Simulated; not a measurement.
**A F vacancy (middle of the slab) in a 3x3 cell of the 1x1 (100) surface of rock-salt LiF (cut with top plane F + Li)**

Host crystal: rock-salt LiF, with a band gap (PBE, scalar-relativistic without spin-orbit coupling).

Computed with HSE06, at the PBE geometry and the start's symmetry (plane waves to 420 eV, PAW).

Model: 71-atom slab, 6.1 Å thick at the start (thin: gaps and levels are the slab's own), 2x2x1 mesh, Fermi-Dirac 0.01 eV, dipole correction, single point; on the structure that PBE left under its start's symmetry; spin-polarised from one start with parallel moments (other orders not tried); orders that need a larger cell were not tried, no spin-orbit, no U. The program's check for a lower electronic state was not made.

The formation energy against ½ F2(g) at the same level is 7.21 eV. The gap of the slab on its k-mesh is 1.82 eV and the highest filled level below the top vacuum level is 2.40 eV. The change of the step from the bottom to the top vacuum level, against the clean slab comes out as -0.020 eV and the magnetic moment of the cell comes out as 1.00 μB.
